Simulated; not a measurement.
Data:

End structure of CH3 on monolayer 1H MoS2, one in a 1x1 cell, started at the site 'bridge S-S (span 3.2 Å)':

```xyz
7
Lattice="3.1847 0.0000 0.0000 -1.5923 2.7580 0.0000 0.0000 0.0000 22.5000" Properties=species:S:1:pos:R:3 pbc="T T T"
Mo     0.0000     1.8387    11.2500
S      1.5953     1.0210    12.8947
S      1.5937     0.8973     9.6924
C     -1.4709     1.7316    14.7120
H     -0.4247     1.8338    14.9611
H     -1.9603     2.6903    14.7702
H     -1.9435     1.0080    15.3773
```

Model: 7-atom slab, 6x6x1 mesh, Fermi-Dirac 0.01 eV, dipole correction, 1 atoms held, the rest relaxed; no symmetry held; spin-polarised, no spin-orbit, no U, no dispersion correction. The slab shows no gap on its mesh. The starting moment vanished. At the end it is bonded to S. In PBE it is, or lies within 0.03 eV of, the lowest of the starts that converged.

A negative adsorption energy means that the adsorbate is more stable on the surface than in its reference.

Give the adsorption energy against CH4(g) − ½ H2(g) at the level the program with PBE.

2.95 eV

Give the change of the step from the bottom to the top vacuum level, against the clean slab at the level PBE.

-2.33 eV
